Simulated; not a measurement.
# KTaO3: tensor shear ε_xy = +1.00 %

Base system: KTaO₃ in the cubic perovskite structure (space group Pm-3m, No. 221; a = 4.024 Å). Axes: x, y, z lie along the cube axes.

Perturbation: tensor shear ε_xy = +1.00 % (engineering shear γ = 0.0200); the atoms relax in the strained cell.

Computed with PBE (PAW; 420 eV plane waves; no SOC). Γ-centred 8×8×8 mesh, Fermi–Dirac width 0.05 eV.

| quantity | base | changed | shift |
|---|---|---|---|
| volume per atom | 13.04 Å³ | 13.03 Å³ | -0.001 Å³ |
| space group | Pm-3m (No. 221) | Cmmm (No. 65) | – |
| shortest interatomic distance | 2.012 Å | 2.012 Å | 0.000 Å |
| energy relative to the base (free energy F) | 0 meV/atom | +1.6 meV/atom | +1.6 meV/atom |
| pressure (mean of the normal stresses, compression positive) | 0.01 GPa | 0.02 GPa | +0.01 GPa |
| band gap | 2.16 eV | 2.12 eV | -0.04 eV |
| gap character | – | indirect, T → Γ | – |
| smallest direct gap | 2.78 eV | 2.71 eV | -0.075 eV |
| stress (xx, yy, zz, yz, xz, xy; compression positive) | – | (0.02, 0.02, 0.02, 0.00, 0.00, -1.97) GPa | – |

Cost of the whole job for the changed cell (relaxation, final SCF and bands): roughly 40 core-seconds.

Spin-orbit coupling, missing from the scalar runs, can matter with Ta. No phonon test of stability was made. k-point labels follow each cell's own Brillouin zone.
